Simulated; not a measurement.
The reference is BP in the zinc blende structure (space group F-43m, No. 216; a = 4.4905 Å). Axes: x, y, z lie along the cube axes.

Structures relaxed with LDA (plane waves to 420 eV, PAW, no SOC).

Base:

Simulated powder pattern, Mo Kα, λ = 0.71073 Å (kinematic, ideal powder, no thermal factors, no anomalous dispersion; the 10 strongest lines at most, above 2 %, up to 2θ = 40°):

```csv
2θ (°),I/Imax (%),hkl
15.76,100,(111)
18.21,26,(200)
25.87,49,(220)
30.43,42,(311)
31.82,7.0,(222)
36.91,8.1,(400)
```

One thing is altered: biaxial strain −3.00 %, plane normal [001], relaxed out of plane (Cartesian); in-plane vectors clamped, the third vector and the atoms free.

Predict the new powder pattern.


Simulated powder pattern, Mo Kα, λ = 0.71073 Å (kinematic, ideal powder, no thermal factors, no anomalous dispersion; the 10 strongest lines at most, above 2 %, up to 2θ = 40°):

| 2θ (°) | I/Imax (%) | hkl |
|---|---|---|
| 16.01 | 100 | (111) |
| 17.96 | 9.3 | (020) |
| 18.78 | 16 | (200) |
| 26.10 | 33 | (220) |
| 26.68 | 15 | (202) |
| 30.26 | 15 | (131) |
| 31.27 | 27 | (311) |
| 32.35 | 6.9 | (222) |
| 36.38 | 3.0 | (040) |
| 38.09 | 5.1 | (400) |

The indices refer to the base's conventional cell, but in the new pattern they are ordered with the middle index along the plane normal (z, now the long axis) and the outer two along the in-plane cube axes; one index is shown for lines that coincide. The space group is now I-4m2 (No. 119).

Stability against distortions was not tested.

The program is a quantum-chemistry and plane-wave code.
